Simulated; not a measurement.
Start of a relaxation of (Al,B)As alloy cell Al15As16B (zinc blende start), prepared with a machine-learned potential:

```yaml
crystal:
  lattice:
    - [-5.67595, 5.67595, 5.67595]
    - [5.67595, -5.67595, 5.67595]
    - [5.67595, 5.67595, -5.67595]
  atoms:
    - { symbol: Al, position: [0.00000, 0.24520, 0.75256] }
    - { symbol: Al, position: [0.00000, 0.50000, 0.50000] }
    - { symbol: Al, position: [0.00000, 0.75256, 0.24520] }
    - { symbol: Al, position: [0.24520, 0.00000, 0.75256] }
    - { symbol: B, position: [0.00000, 0.00000, 0.00000] }
    - { symbol: Al, position: [0.24744, 0.24744, 0.49264] }
    - { symbol: Al, position: [0.24744, 0.49264, 0.24744] }
    - { symbol: Al, position: [0.50736, 0.75480, 0.75480] }
    - { symbol: Al, position: [0.24520, 0.75256, 0.00000] }
    - { symbol: Al, position: [0.50000, 0.00000, 0.50000] }
    - { symbol: Al, position: [0.49264, 0.24744, 0.24744] }
    - { symbol: Al, position: [0.75480, 0.50736, 0.75480] }
    - { symbol: Al, position: [0.50000, 0.50000, 0.00000] }
    - { symbol: Al, position: [0.75480, 0.75480, 0.50736] }
    - { symbol: Al, position: [0.75256, 0.00000, 0.24520] }
    - { symbol: Al, position: [0.75256, 0.24520, 0.00000] }
    - { symbol: As, position: [0.24848, 0.50117, 0.00000] }
    - { symbol: As, position: [0.25269, 0.75152, 0.75152] }
    - { symbol: As, position: [0.24848, 0.00000, 0.50117] }
    - { symbol: As, position: [0.50117, 0.24848, 0.00000] }
    - { symbol: As, position: [0.21919, 0.21919, 0.21919] }
    - { symbol: As, position: [0.49883, 0.49883, 0.74731] }
    - { symbol: As, position: [0.49883, 0.74731, 0.49883] }
    - { symbol: As, position: [0.78081, 0.00000, 0.00000] }
    - { symbol: As, position: [0.50117, 0.00000, 0.24848] }
    - { symbol: As, position: [0.75152, 0.25269, 0.75152] }
    - { symbol: As, position: [0.74731, 0.49883, 0.49883] }
    - { symbol: As, position: [0.00000, 0.78081, 0.00000] }
    - { symbol: As, position: [0.75152, 0.75152, 0.25269] }
    - { symbol: As, position: [0.00000, 0.00000, 0.78081] }
    - { symbol: As, position: [0.00000, 0.24848, 0.50117] }
    - { symbol: As, position: [0.00000, 0.50117, 0.24848] }
```

All values below come from PBE (plane waves to 420 eV, PAW). Spin–orbit coupling is left out. Its k-point mesh 3×3×3, Fermi–Dirac width 0.01 eV.

Held fixed: nothing of the cell; free forces relaxed under 0.03 eV/Å.

**Question.** What does it relax into, and how much energy is released?

**Answer.** The energy falls by 0.048 eV, and the end has space group I-43m, which the start had and the run cannot lower.

```yaml
crystal:
  lattice:
    - [-5.67123, 5.67123, 5.67123]
    - [5.67123, -5.67123, 5.67123]
    - [5.67123, 5.67123, -5.67123]
  atoms:
    - { symbol: Al, position: [0.00000, 0.24653, 0.75626] }
    - { symbol: Al, position: [0.00000, 0.50000, 0.50000] }
    - { symbol: Al, position: [0.00000, 0.75626, 0.24653] }
    - { symbol: Al, position: [0.24653, 0.00000, 0.75626] }
    - { symbol: B, position: [0.00000, 0.00000, 0.00000] }
    - { symbol: Al, position: [0.24374, 0.24374, 0.49026] }
    - { symbol: Al, position: [0.24374, 0.49026, 0.24374] }
    - { symbol: Al, position: [0.50974, 0.75347, 0.75347] }
    - { symbol: Al, position: [0.24653, 0.75626, 0.00000] }
    - { symbol: Al, position: [0.50000, 0.00000, 0.50000] }
    - { symbol: Al, position: [0.49026, 0.24374, 0.24374] }
    - { symbol: Al, position: [0.75347, 0.50974, 0.75347] }
    - { symbol: Al, position: [0.50000, 0.50000, 0.00000] }
    - { symbol: Al, position: [0.75347, 0.75347, 0.50974] }
    - { symbol: Al, position: [0.75626, 0.00000, 0.24653] }
    - { symbol: Al, position: [0.75626, 0.24653, 0.00000] }
    - { symbol: As, position: [0.24862, 0.50386, 0.00000] }
    - { symbol: As, position: [0.25524, 0.75138, 0.75138] }
    - { symbol: As, position: [0.24862, 0.00000, 0.50386] }
    - { symbol: As, position: [0.50386, 0.24862, 0.00000] }
    - { symbol: As, position: [0.22072, 0.22072, 0.22072] }
    - { symbol: As, position: [0.49614, 0.49614, 0.74476] }
    - { symbol: As, position: [0.49614, 0.74476, 0.49614] }
    - { symbol: As, position: [0.77928, 0.00000, 0.00000] }
    - { symbol: As, position: [0.50386, 0.00000, 0.24862] }
    - { symbol: As, position: [0.75138, 0.25524, 0.75138] }
    - { symbol: As, position: [0.74476, 0.49614, 0.49614] }
    - { symbol: As, position: [0.00000, 0.77928, 0.00000] }
    - { symbol: As, position: [0.75138, 0.75138, 0.25524] }
    - { symbol: As, position: [0.00000, 0.00000, 0.77928] }
    - { symbol: As, position: [0.00000, 0.24862, 0.50386] }
    - { symbol: As, position: [0.00000, 0.50386, 0.24862] }
```
